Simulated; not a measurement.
Consider ZrN in the rock salt structure (space group Fm-3m, No. 225; a = 4.586 Å; relaxed with 0.1 eV smearing).

The values are results of an electronic-structure code, r2SCAN, PAW, cutoff 500 eV, no SOC, not measurements.

For the base:

| Item | Value |
|---|---|
| Pressure | 0.0 GPa |

One thing is altered: an isotropic linear strain of +3.86 %, atoms relaxed at fixed cell.

**Question.** What does the calculation give for the pressure and energy relative to the base after the change?

**Answer.** The pressure goes from zero to -23.3 GPa; the energy goes up by 117 meV/atom.

Whether these cells are dynamically stable was not tested. All final runs are without spin polarisation. An odd electron count without spin: ZrN.
